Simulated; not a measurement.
A 97-atom cell of H interstitial in polar orthorhombic HfO2, charge +1, off equilibrium (a step of a relaxation). Computed with PBE, PAW (plane waves to 420 eV). 2×2×2 shifted k-points, no spin polarisation. The relaxation began from host sites, with small random moves. Other starts of this defect can end lower.

```
97
Lattice="10.588 0.000 0.000 0.000 10.138 0.000 0.000 0.000 10.202" Properties=species:S:1:pos:R:3 pbc="T T T"
Hf     0.146     1.328     1.310
Hf     2.507     1.337     3.836
Hf     2.780     3.694     1.274
Hf     5.180     3.693     3.895
O      0.714     0.365     3.137
O      1.208     2.724     0.050
O      1.444     2.726     2.607
O      1.926     0.358     0.587
O      3.269     4.690     3.278
O      3.854     2.352     0.053
O      4.072     2.373     2.609
O      4.560     4.718     0.651
Hf     0.176     1.344     6.419
Hf     2.472     1.343     8.966
Hf     2.890     3.701     6.512
Hf     5.150     3.718     9.000
O      0.700     0.351     8.232
O      1.238     2.809     5.072
O      1.435     2.707     7.702
O      1.941     0.399     5.693
O      3.389     4.749     8.290
O      3.819     2.348     5.172
O      4.123     2.336     7.745
O      4.553     4.751     5.714
Hf     0.176     6.415     1.321
Hf     2.487     6.533     3.871
Hf     2.811     8.795     1.305
Hf     5.127     8.803     3.858
O      0.715     5.405     3.171
O      1.208     7.800     0.041
O      1.422     7.808     2.580
O      1.937     5.407     0.605
O      3.375     9.766     3.126
O      3.865     7.415     0.058
O      4.092     7.400     2.590
O      4.577     9.801     0.583
Hf     0.167     6.402     6.408
Hf     2.476     6.450     8.978
Hf     2.809     8.833     6.420
Hf     5.117     8.793     8.971
O      0.748     5.405     8.235
O      1.198     7.816     5.166
O      1.426     7.777     7.661
O      1.935     5.364     5.635
O      3.360     9.799     8.240
O      3.845     7.429     5.156
O      4.067     7.421     7.680
O      4.590     9.794     5.689
Hf     5.469     1.338     1.324
Hf     7.770     1.341     3.869
Hf     8.128     3.717     1.307
Hf    10.351     3.711     3.845
O      6.019     0.349     3.138
O      6.517     2.714     0.068
O      6.718     2.733     2.602
O      7.232     0.340     0.598
O      8.594     4.740     3.124
O      9.164     2.341     0.037
O      9.355     2.321     2.579
O      9.883     4.727     0.583
Hf     5.476     1.335     6.435
Hf     7.768     1.351     8.972
Hf     8.106     3.724     6.429
Hf    10.405     3.732     8.964
O      6.008     0.343     8.254
O      6.518     2.711     5.167
O      6.728     2.728     7.705
O      7.238     0.349     5.696
O      8.643     4.720     8.253
O      9.162     2.362     5.153
O      9.386     2.349     7.695
O      9.871     4.707     5.677
Hf     5.488     6.435     1.299
Hf     7.767     6.428     3.878
Hf     8.106     8.785     1.321
Hf    10.420     8.801     3.866
O      5.954     5.403     3.156
O      6.515     7.804     0.032
O      6.726     7.786     2.598
O      7.233     5.409     0.593
O      8.650     9.795     3.143
O      9.161     7.418     0.053
O      9.383     7.415     2.606
O      9.866     9.791     0.573
Hf     5.494     6.435     6.455
Hf     7.781     6.418     8.975
Hf     8.112     8.790     6.426
Hf    10.402     8.787     8.965
O      6.016     5.416     8.262
O      6.489     7.796     5.154
O      6.733     7.796     7.704
O      7.212     5.413     5.689
O      8.651     9.799     8.240
O      9.159     7.431     5.143
O      9.374     7.408     7.687
O      9.879     9.807     5.696
H      2.150     4.280     4.060
```

Which atoms (counted from 1) feel the largest forces, and how much energy is released by the end of this relaxation?


```tsv
atom	Fx	Fy	Fz	size (eV/Å)
H97	2.54	0.84	-1.45	3.04
O9	-2.31	-0.97	1.28	2.81
Hf15	-0.69	0.53	-0.75	1.15
Hf2	-0.45	0.54	0.40	0.81
O22	0.76	-0.09	0.05	0.77
Hf85	-0.59	-0.28	-0.38	0.76
```
Relaxation lowers the energy by 1.93 eV.
